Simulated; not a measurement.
## Unnamed-code run on ZnCu2GeS4 (P1, 8 atoms in the cell): self-consistent single point

Method: revPBE, harder PAW files (source: dft) made with PBE (plane waves; the unnamed code).

Input:

Unnamed-code input:
```yaml
crystal:
  lattice:
    - [-2.635272, 2.635272, 5.278800]
    - [2.635272, -2.635272, 5.278800]
    - [2.635272, 2.635272, -5.278800]
  atoms:
    - { symbol: Cu, position: [-0.009175, 0.005644, -0.001672] }
    - { symbol: Cu, position: [0.737758, 0.242217, 0.483385] }
    - { symbol: Zn, position: [0.261308, 0.754420, 0.508359] }
    - { symbol: Ge, position: [0.491354, 0.504623, 0.002121] }
    - { symbol: S, position: [0.639404, 0.618653, 0.509809] }
    - { symbol: S, position: [0.122497, 0.129891, 0.497148] }
    - { symbol: S, position: [0.369842, 0.875020, -0.006989] }
    - { symbol: S, position: [0.887013, 0.369532, 1.007839] }
basis:
  ecutwfc: 820.0
kpoints:
  mp_grid:
    grid: [4, 4, 5]
hamiltonian:
  xc: revpbe
  pseudopotentials:
    kind: paw
    source: dft
scf:
  occupations:
    method: fermi_dirac
    width: 0.1
output:
  forces: true
  eigenvalues: true
  stress: true
```

Output, abridged:

```
WARN dft: RAYON_NUM_THREADS=1 ignored (pool sized by the plan → 1); use --threads N
Pseudopotentials: kind: paw
Pseudopotential: Cu, paw, valence charge 19
Pseudopotential: Zn, paw, valence charge 20
Pseudopotential: Ge, paw, valence charge 14
Pseudopotential: S, paw, valence charge 6
Crystal: 8 atoms, lattice volume = 146.638 Å³
Basis set: ecut = 820 eV, 7809 PW (Γ), exchange–correlation on 144×144×144 points (8 copies of the dense FFT grid, shifted against one another)
Bands: 58, of which v1, the nominal top of the filled ones, is band 48 counted from 1 (47 counted from 0)
Symmetry: 1 space group operations
Space group: P1 (ITA 1), of the structure as read, at distance tolerance 5.3e-5 Å
k-points: 42 of 80 (time reversal used)
PAW frozen core: Cu, regenerated for the run's functional, and the local potential with it
PAW frozen core: Zn, regenerated for the run's functional, and the local potential with it
PAW frozen core: Ge, regenerated for the run's functional, and the local potential with it
PAW frozen core: S, regenerated for the run's functional, and the local potential with it
Initial density: superposition of atomic densities (chi_scale 0.1, normalization cell, long waves kept (reshape's long-wave potential 0.03 eV rms))
Initial wavefunctions: pseudopotential atomic-orbital guess
Eigensolver: davidson
Functional: x = revpbe(κ = 1.245, μ = 0.2195149727645171), c = pbe(β = 0.06672455060314922)
SCF iter   1: F=—  HF=-28670.353243 eV  |F-HF|=—  |Δ(HF+E_count)|=         —  Δρ=6.14e-2  dr2=4.31e0  ethr=3.10e-3  ⟨swp⟩=10.7  Hψ=12587  notcnv=0  defer=24
all-band conjugate gradients solve this SCF's bands
preconditioner: auto → Resta (q_TF=auto, 2.542 Å⁻¹)
SCF iter   2: F=—  HF=-28669.482370 eV  |F-HF|=—  |Δ(HF+E_count)|=   8.71e-1  Δρ=2.27e-2  dr2=6.04e-1  ethr=3.10e-3  ⟨swp⟩=3.3  Hψ=5455  notcnv=0  defer=102
SCF iter   3: F=—  HF=-28669.351145 eV  |F-HF|=—  |Δ(HF+E_count)|=   1.31e-1  Δρ=1.33e-2  dr2=2.40e-1  ethr=6.29e-4  ⟨swp⟩=3.0  Hψ=5795  notcnv=0  defer=105
SCF iter   4: F=—  HF=-28669.325049 eV  |F-HF|=—  |Δ(HF+E_count)|=   2.61e-2  Δρ=4.23e-3  dr2=1.75e-2  ethr=2.50e-4  ⟨swp⟩=2.5  Hψ=4263  notcnv=0  defer=109
SCF iter   5: F=—  HF=-28669.329700 eV  |F-HF|=—  |Δ(HF+E_count)|=   4.65e-3  Δρ=1.90e-3  dr2=5.12e-3  ethr=1.82e-5  ⟨swp⟩=2.6  Hψ=4952  notcnv=0  defer=108
SCF iter   6: F=—  HF=-28669.332358 eV  |F-HF|=—  |Δ(HF+E_count)|=   2.66e-3  Δρ=5.52e-4  dr2=4.16e-4  ethr=5.33e-6  ⟨swp⟩=2.4  Hψ=4246  notcnv=0  defer=108
SCF iter   7: F=—  HF=-28669.332908 eV  |F-HF|=—  |Δ(HF+E_count)|=   5.50e-4  Δρ=1.92e-4  dr2=4.70e-5  ethr=4.33e-7  ⟨swp⟩=2.6  Hψ=4784  notcnv=0  defer=108
SCF iter   8: F=—  HF=-28669.332968 eV  |F-HF|=—  |Δ(HF+E_count)|=   5.97e-5  Δρ=4.44e-5  dr2=1.92e-6  ethr=4.90e-8  ⟨swp⟩=2.6  Hψ=4282  notcnv=0  defer=108
SCF iter   9: F=—  HF=-28669.332970 eV  |F-HF|=—  |Δ(HF+E_count)|=   2.32e-6  Δρ=3.65e-5  dr2=1.09e-6  ethr=2.00e-9  ⟨swp⟩=2.9  Hψ=4976  notcnv=0  defer=108
SCF iter  10: F=-28669.332970 eV  HF=-28669.332970 eV  |F-HF|=5.56e-8  |Δ(HF+E_count)|=   2.39e-8  Δρ=5.60e-6  dr2=3.71e-8  ethr=1.04e-10  ⟨swp⟩=16.2  Hψ=17830  notcnv=0
SCF 1 converged in 10 iterations: F = -28669.332970 eV  dr2 = 3.71e-8
SCF converged after 10 iterations
Free energy (F): -28669.332970 eV
Harris-Foulkes:  -28669.332970 eV  (|F-HF|=5.56e-8)
Internal energy: -28669.327427 eV  (E = F + TS)
E sigma→0 (E₀):  -28669.330199 eV
Entropy (-TS):   -0.005544 eV (-0.693 meV/atom)
Fermi energy:    9.435585 eV
--- Per-component energies (eV) ---
  E_band       = -1722.961038
  E_kinetic    = 2545.932253
  E_local      = -21002.887162  (includes V_loc(G=0)·N_el)
  E_nonlocal   = 922.610644
  E_hartree    = 8373.914812
  E_xc         = -901.695111
  E_vxc        = -992.011417  (∫ρ·V_xc dr)
  E_paw        = -8588.211705  (= ΣΔE_a)
  E_vpaw       = 55.553512  (= ΣTr[D̂ρ^β])
  E_aug_tail   = 0.000238  (compensation charges beyond the density's cutoff)
  E_ewald      = -10018.663625
  E_core_change = -0.327771  (= ΣΔE_core)
  E_smearing   = -0.005544  (= −TS)
  E_closure    = -0.000000  (closes the sum)
  Σ components = -28669.332970   (vs F -28669.332970, Δ=0.00e0)
--- Forces (eV/Å), atoms counted from 1 ---
  atom   1  Cu    -0.27484935     0.28640677    -0.02800567
  atom   2  Cu     0.04905123     0.42225556    -0.21677660
  atom   3  Zn    -0.19513285    -0.30991811     0.13013224
  atom   4  Ge    -0.41554442     0.56769580     0.53599586
  atom   5  S     -0.10933944    -0.43813512     0.33101956
  atom   6  S      0.15147773     0.19749695    -0.16315100
  atom   7  S      0.29845666     0.55151956    -0.59436760
  atom   8  S      0.49588270    -1.27731279     0.00515472
  max |Σ_I F_I| component: 8.61e-6 eV/Å
--- Stress (GPa, compression-positive) ---
        5.841225       0.339898       1.135104
        0.339898       5.127797      -0.866517
        1.135105      -0.866517       5.491598
  P = ⅓ Tr σ = 5.4869 GPa (54.869 kbar)
  The stress holds the Pulay correction. Without it, at fixed plane waves, as pw.x and ABINIT print it: P = 5.4813 GPa
--- Band table (eV; the first three rows and the last of 42) ---
  k-point 0: bands = ["-117.0039", "-102.9684", "-102.8326", "-71.1251", "-71.1171", "-71.0944", "-60.3741", "-60.2752", "-60.2654", "-60.2098", "-60.1719", "-60.1299", "-16.5452", "-16.5424", "-16.5382", "-16.5117", "-16.5050", "-5.9522", [...]
  k-point 1: bands = ["-117.0039", "-102.9684", "-102.8326", "-71.1251", "-71.1171", "-71.0944", "-60.3741", "-60.2752", "-60.2654", "-60.2098", "-60.1719", "-60.1299", "-16.5452", "-16.5424", "-16.5382", "-16.5116", "-16.5049", "-5.7303", [...]
  k-point 2: bands = ["-117.0039", "-102.9684", "-102.8326", "-71.1251", "-71.1171", "-71.0944", "-60.3741", "-60.2752", "-60.2654", "-60.2098", "-60.1719", "-60.1299", "-16.5453", "-16.5425", "-16.5383", "-16.5115", "-16.5048", "-5.2662", [...]
  k-point 41: bands = ["-117.0039", "-102.9684", "-102.8326", "-71.1251", "-71.1171", "-71.0944", "-60.3741", "-60.2752", "-60.2654", "-60.2098", "-60.1719", "-60.1299", "-16.5452", "-16.5424", "-16.5382", "-16.5117", "-16.5049", "-5.4530", [...]
```

The run converged in 10 iterations.

The starting cell was generated: these elements placed on a structure prototype, without a prior relaxation; it need not be a known phase or ordering of this composition. Its atoms were displaced at random from the sites of space group no. 82. With a pressure of about 5 GPa the cell is away from its equilibrium volume at this level. Forces in this geometry exceed 1 eV/Å. The unnamed code's pressure includes its estimate of the finite-basis (Pulay) stress.
